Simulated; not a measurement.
Base system: SnSe2 in the CdI2 type structure (space group P-3m1, No. 164; layered, stacked along the Cartesian z axis).

```
SnSe2
1.0
    3.84018     0.00000     0.00000
   -1.92009     3.32569     0.00000
    0.00000     0.00000     6.00656
Sn Se
1 2
Direct
  0.00000   0.00000   0.00000
  0.33333   0.66667   0.26530
  0.66667   0.33333   0.73470
```

Cartesian axes are those of the cell as printed.

Computed with PBE-D3(BJ), spin-orbit coupling left out.

Now apply this change: tensor shear ε_xz = +1.71 % (engineering shear γ = 0.0342); the atoms relax in the strained cell.

Task: Predict the stress tensor and what it implies for the stiffness.

Result: Stress of the strained cell less that of the base (GPa, compression positive):
```
   0.01    0.07   -0.37
   0.07    0.03   -0.04
  -0.37   -0.04    0.06
```

Then −Δσ/γ with γ = 2ε = 0.0342 gives secant stiffness values (nonlinear terms included at this strain): C55 ≈ 11 GPa.

Whether these cells are dynamically stable was not tested.
